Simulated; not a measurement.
Output of an unnamed-code run (abridged):

```
WARN basis.ecutwfc = 420 eV, the default
WARN dft: RAYON_NUM_THREADS=1 ignored (pool sized by the plan → 1); use --threads N
Pseudopotentials: kind: paw
Pseudopotential: Rb, paw, valence charge 9
Pseudopotential: Mg, paw, valence charge 10
Pseudopotential: Cu, paw, valence charge 19
Crystal: 8 atoms, lattice volume = 201.614 Å³
Basis set: ecut = 420 eV, 3905 PW (Γ), exchange–correlation on 72×90×90 points (8 copies of the dense FFT grid, shifted against one another)
Bands: 53, of which v1, the nominal top of the filled ones, is band 44 counted from 1 (43 counted from 0)
Symmetry: 4 space group operations
Space group: Amm2 (ITA 38), of the structure as read, at distance tolerance 5.9e-5 Å
k-points: 12 of 36 (time reversal used)
PAW frozen core: Rb, regenerated for the run's functional, and the local potential with it
PAW frozen core: Mg, regenerated for the run's functional, and the local potential with it
PAW frozen core: Cu, regenerated for the run's functional, and the local potential with it
Initial density: superposition of atomic densities (chi_scale 0.1, normalization cell, long waves kept (reshape's long-wave potential 0.00 eV rms))
Initial wavefunctions: pseudopotential atomic-orbital guess
Eigensolver: davidson
Functional: x = pbesol(κ = 0.804, μ = 0.12345679012345678), c = pbesol(β = 0.046)
SCF iter   1: F=—  HF=-21310.413790 eV  |F-HF|=—  |Δ(HF+E_count)|=         —  Δρ=6.98e-1  dr2=9.81e2  ethr=3.10e-3  ⟨swp⟩=9.9  Hψ=2861  notcnv=0
all-band conjugate gradients solve this SCF's bands
preconditioner: auto → Kerker (q_TF=auto, 2.376 Å⁻¹)
SCF iter   2: F=—  HF=-21297.412963 eV  |F-HF|=—  |Δ(HF+E_count)|=    1.30e1  Δρ=2.20e-1  dr2=4.84e1  ethr=3.10e-3  ⟨swp⟩=4.9  Hψ=2755  notcnv=0
SCF iter   3: F=—  HF=-21277.161196 eV  |F-HF|=—  |Δ(HF+E_count)|=    2.03e1  Δρ=1.07e-1  dr2=1.41e1  ethr=3.10e-3  ⟨swp⟩=4.0  Hψ=2165  notcnv=0
SCF iter   4: F=—  HF=-21276.509532 eV  |F-HF|=—  |Δ(HF+E_count)|=   6.52e-1  Δρ=7.38e-2  dr2=7.84e0  ethr=3.10e-3  ⟨swp⟩=2.0  Hψ=1368  notcnv=0
SCF iter   5: F=—  HF=-21276.200565 eV  |F-HF|=—  |Δ(HF+E_count)|=   3.09e-1  Δρ=4.02e-2  dr2=3.03e0  ethr=3.10e-3  ⟨swp⟩=2.8  Hψ=1047  notcnv=0
SCF iter   6: F=—  HF=-21275.807318 eV  |F-HF|=—  |Δ(HF+E_count)|=   3.93e-1  Δρ=2.08e-2  dr2=1.05e0  ethr=3.10e-3  ⟨swp⟩=2.0  Hψ=896  notcnv=0
SCF iter   7: F=—  HF=-21275.693241 eV  |F-HF|=—  |Δ(HF+E_count)|=   1.14e-1  Δρ=1.65e-2  dr2=5.44e-1  ethr=1.20e-3  ⟨swp⟩=2.3  Hψ=807  notcnv=0
SCF iter   8: F=—  HF=-21275.626630 eV  |F-HF|=—  |Δ(HF+E_count)|=   6.66e-2  Δρ=6.27e-3  dr2=8.25e-2  ethr=6.18e-4  ⟨swp⟩=2.1  Hψ=819  notcnv=0
SCF iter   9: F=—  HF=-21275.619009 eV  |F-HF|=—  |Δ(HF+E_count)|=   7.62e-3  Δρ=3.42e-3  dr2=2.69e-2  ethr=9.37e-5  ⟨swp⟩=1.0  Hψ=716  notcnv=0
SCF iter  10: F=—  HF=-21275.615280 eV  |F-HF|=—  |Δ(HF+E_count)|=   3.73e-3  Δρ=1.16e-4  dr2=3.30e-5  ethr=3.06e-5  ⟨swp⟩=2.0  Hψ=749  notcnv=0
SCF iter  11: F=—  HF=-21275.615293 eV  |F-HF|=—  |Δ(HF+E_count)|=   1.25e-5  Δρ=5.60e-5  dr2=7.98e-6  ethr=3.75e-8  ⟨swp⟩=2.0  Hψ=836  notcnv=0
SCF iter  12: F=—  HF=-21275.615292 eV  |F-HF|=—  |Δ(HF+E_count)|=   7.98e-7  Δρ=3.05e-5  dr2=1.47e-6  ethr=9.06e-9  ⟨swp⟩=2.0  Hψ=789  notcnv=0
SCF iter  13: F=—  HF=-21275.615292 eV  |F-HF|=—  |Δ(HF+E_count)|=   2.76e-7  Δρ=1.13e-5  dr2=2.91e-7  ethr=1.67e-9  ⟨swp⟩=2.0  Hψ=1077  notcnv=0
SCF iter  14: F=-21275.615292 eV  HF=-21275.615292 eV  |F-HF|=9.96e-9  |Δ(HF+E_count)|=   5.73e-8  Δρ=1.69e-6  dr2=1.41e-8  ethr=1.14e-10  ⟨swp⟩=8.1  Hψ=2584  notcnv=0
SCF 1 converged in 14 iterations: F = -21275.615292 eV  dr2 = 1.41e-8
SCF converged after 14 iterations
Free energy (F): -21275.615292 eV
Harris-Foulkes:  -21275.615292 eV  (|F-HF|=9.96e-9)
Internal energy: -21275.496212 eV  (E = F + TS)
E sigma→0 (E₀):  -21275.555752 eV
Entropy (-TS):   -0.119080 eV (-14.885 meV/atom)
Fermi energy:    5.801773 eV
--- Per-component energies (eV) ---
  E_band       = -2767.066071
  E_kinetic    = 855.909794
  E_local      = -17432.717995  (includes V_loc(G=0)·N_el)
  E_nonlocal   = 2267.374209
  E_hartree    = 6505.169420
  E_xc         = -341.458774
  E_vxc        = -411.975389  (∫ρ·V_xc dr)
  E_paw        = -6102.077343  (= ΣΔE_a)
  E_vpaw       = -1055.990105  (= ΣTr[D̂ρ^β])
  E_aug_tail   = 0.000008  (compensation charges beyond the density's cutoff)
  E_ewald      = -7028.378579
  E_core_change = 0.683048  (= ΣΔE_core)
  E_smearing   = -0.119080  (= −TS)
  E_closure    = 0.000000  (closes the sum)
  Σ components = -21275.615292   (vs F -21275.615292, Δ=0.00e0)
--- Forces (eV/Å), atoms counted from 1 ---
  atom   1  Rb    -0.00000000     0.00000000     0.00811413
  atom   2  Mg     0.00000000     0.01657067     0.05168232
  atom   3  Mg     0.00000000    -0.01657067     0.05168232
  atom   4  Mg     0.00000000    -0.04576598     0.05989453
  atom   5  Mg     0.00000000     0.04576598     0.05989453
  atom   6  Mg    -0.00000000     0.00000000    -0.05696654
  atom   7  Mg    -0.00000000     0.00000000    -0.04884175
  atom   8  Cu    -0.00000000     0.00000000    -0.12545633
  max |Σ_I F_I| component: 3.20e-6 eV/Å
--- Stress (GPa, compression-positive) ---
       -0.083205      -0.000000      -0.000000
       -0.000000      -1.596813      -0.000000
       -0.000000      -0.000000      -1.093892
  P = ⅓ Tr σ = -0.9246 GPa (-9.246 kbar)
  The stress holds the Pulay correction. Without it, at fixed plane waves, as pw.x and ABINIT print it: P = -0.9359 GPa
--- Band table (eV; the first three rows and the last of 12) ---
  k-point 0: bands = ["-106.0291", "-70.2568", "-70.1516", "-70.1500", "-70.0641", "-70.0634", "-69.9953", "-63.5903", "-63.5647", "-63.5397", "-37.2001", "-37.1999", "-37.1906", "-37.1158", "-37.0982", "-37.0942", "-37.0921", "-37.0859", [...]
  k-point 1: bands = ["-106.0291", "-70.2568", "-70.1516", "-70.1501", "-70.0639", "-70.0635", "-69.9953", "-63.5903", "-63.5647", "-63.5397", "-37.2000", "-37.1998", "-37.1906", "-37.1145", "-37.0991", "-37.0941", "-37.0922", "-37.0857", [...]
  k-point 2: bands = ["-106.0291", "-70.2568", "-70.1516", "-70.1500", "-70.0641", "-70.0634", "-69.9953", "-63.5903", "-63.5647", "-63.5397", "-37.2000", "-37.1997", "-37.1906", "-37.1158", "-37.0982", "-37.0942", "-37.0921", "-37.0861", [...]
  k-point 11: bands = ["-106.0291", "-70.2568", "-70.1516", "-70.1501", "-70.0639", "-70.0635", "-69.9953", "-63.5903", "-63.5647", "-63.5397", "-37.2000", "-37.1997", "-37.1906", "-37.1144", "-37.0991", "-37.0941", "-37.0923", "-37.0859", [...]
```

The structure:

```xyz
8
Lattice="5.2630 0.0000 0.0000 0.0000 3.2629 5.8703 0.0000 -3.2629 5.8703" Properties=species:S:1:pos:R:3 pbc="T T T"
Rb     2.6315     0.0000     7.8357
Mg     2.6315     1.6615     4.9057
Mg     2.6315    -1.6615     4.9057
Mg     0.0000     1.7915     6.8291
Mg     0.0000    -1.7915     6.8291
Mg     0.0000     0.0000     3.8328
Mg     0.0000     0.0000     9.9344
Cu     2.6315     0.0000     1.8895
```

Q: Write an input that gives this output.

A: Other spellings and defaults could give the same log, and not every line can be read from it. The input that was run (DFT, PBEsol, plane waves, PAW files made with PBE):

Unnamed-code input:
```yaml
crystal:
  lattice:
    - [5.262950, 0.000000, 0.000000]
    - [0.000000, 3.262900, 5.870265]
    - [0.000000, -3.262900, 5.870265]
  atoms:
    - { symbol: Rb, position: [0.500000, 0.667410, 0.667410] }
    - { symbol: Mg, position: [0.500000, 0.672440, 0.163240] }
    - { symbol: Mg, position: [0.500000, 0.163240, 0.672440] }
    - { symbol: Mg, position: [0.000000, 0.856200, 0.307140] }
    - { symbol: Mg, position: [0.000000, 0.307140, 0.856200] }
    - { symbol: Mg, position: [0.000000, 0.326460, 0.326460] }
    - { symbol: Mg, position: [0.000000, 0.846160, 0.846160] }
    - { symbol: Cu, position: [0.500000, 0.160940, 0.160940] }
kpoints:
  mp_grid:
    grid: [4, 3, 3]
hamiltonian:
  xc: pbesol
  pseudopotentials:
    paw: { folder: ./paw }
    kind: paw
scf:
  occupations:
    method: fermi_dirac
    width: 0.1
output:
  forces: true
  eigenvalues: true
  stress: true
```

The starting cell comes from a database of computed structures (which also holds hypothetical and non-ambient phases and stackings), without a prior relaxation at this level. Spin polarisation is off. The unnamed code's pressure includes its estimate of the finite-basis (Pulay) stress.

The unnamed code is a program for electronic structure.
